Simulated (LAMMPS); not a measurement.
An MD run on SiO2 (quartz), 432 atoms, at 1800 K and 0 GPa, heated as the crystal.

Computed with classical MD, Buckingham potential of van Beest, Kramer and van Santen, Phys. Rev. Lett. 64, 1955 (1990), used with rigid ions (no shells), PPPM sums, short-range terms cut at 10 Å, modified for these runs by an r^-4 repulsive force inside the short-range force's maximum (LAMMPS).

Give probability per degree against angle (°) as the simulation yields it.

State found: solid; no diffusion seen in 21 ps. The atoms' mean sites have shifted from those of the starting α-quartz by about 0.42 Å (O) and 0.16 Å (Si), as in the displacive change to β-quartz.
| angle (°) | probability per degree, O-Si-O | probability per degree, Si-O-Si |
|---|---|---|
| 82.50 | 0.0000 | 0.0000 |
| 85.50 | 0.0001 | 0.0000 |
| 88.50 | 0.0007 | 0.0000 |
| 91.50 | 0.0024 | 0.0000 |
| 94.50 | 0.0084 | 0.0000 |
| 97.50 | 0.0158 | 0.0000 |
| 100.5 | 0.0301 | 0.0000 |
| 103.5 | 0.0407 | 0.0000 |
| 106.5 | 0.0520 | 0.0000 |
| 109.5 | 0.0517 | 0.0000 |
| 112.5 | 0.0447 | 0.0001 |
| 115.5 | 0.0344 | 0.0001 |
| 118.5 | 0.0237 | 0.0003 |
| 121.5 | 0.0128 | 0.0008 |
| 124.5 | 0.0079 | 0.0022 |
| 127.5 | 0.0047 | 0.0032 |
| 130.5 | 0.0019 | 0.0067 |
| 133.5 | 0.0008 | 0.0097 |
| 136.5 | 0.0002 | 0.0129 |
| 139.5 | 0.0001 | 0.0181 |
| 142.5 | 0.0001 | 0.0232 |
| 145.5 | 0.0000 | 0.0265 |
| 148.5 | 0.0000 | 0.0293 |
| 151.5 | 0.0000 | 0.0313 |
| 154.5 | 0.0000 | 0.0312 |
| 157.5 | 0.0000 | 0.0301 |
| 160.5 | 0.0000 | 0.0295 |
| 163.5 | 0.0000 | 0.0245 |
| 166.5 | 0.0000 | 0.0202 |
| 169.5 | 0.0000 | 0.0157 |
| 172.5 | 0.0000 | 0.0086 |
| 175.5 | 0.0000 | 0.0065 |
| 178.5 | 0.0000 | 0.0025 |

Caution: in nature this polymorph isn't the stable one over the whole range of temperature at this pressure, and short runs seldom show changes that must break bonds, such as that to cristobalite.
